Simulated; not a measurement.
Start from Pt in the fcc (Cu type) structure (space group Fm-3m, No. 225; a = 3.972 Å; relaxed with 0.1 eV smearing). Axes: x, y, z lie along the cube axes.

(Cell as relaxed with PBE.)

Levels (PAW, earlier PAW set): PBE (420 eV, spin-orbit coupling left out); r2SCAN (500 eV, spin-orbit coupling left out).

Each level relaxes its own structure.

| base | PBE | r2SCAN |
|---|---|---|
| volume per atom | 15.66 Å³ | 15.31 Å³ |
| lattice parameter a | 3.972 Å | 3.942 Å |
| band gap | zero | zero |

It is then changed as follows: uniaxial strain ε_yy = +0.45 %, all other strain components held at zero, atoms relaxed at fixed cell.

```json
[
 {"quantity": "stress (xx, yy, zz, yz, xz, xy; compression positive)", "PBE": "(-1.0, -1.4, -1.0, 0.0, 0.0, 0.0) GPa", "r2SCAN": "___"},
 {"quantity": "energy relative to the base (free energy F)", "PBE": "+0.3 meV/atom", "r2SCAN": "___"},
 {"quantity": "shortest interatomic distance", "PBE": "2.809 Å", "r2SCAN": "___"},
 {"quantity": "band gap", "PBE": "zero", "r2SCAN": "___"}
]
```

Problem. Given the PBE results, estimate those of r2SCAN.

Solution. 
- stress (xx, yy, zz, yz, xz, xy; compression positive), r2SCAN: (-1.1, -1.5, -1.1, 0.0, 0.0, 0.0) GPa
- energy relative to the base (free energy F), r2SCAN: +0.3 meV/atom
- shortest interatomic distance, r2SCAN: 2.787 Å
- band gap, r2SCAN: zero

PBE's shortest interatomic distance lies 0.0215 Å above r2SCAN's (0.8 %); the two agree on the energy relative to the base and band gap. Neither level is exact; r2SCAN is the comparison here, not a measurement.

Whether these cells are dynamically stable was not tested. All final runs are without spin polarisation.
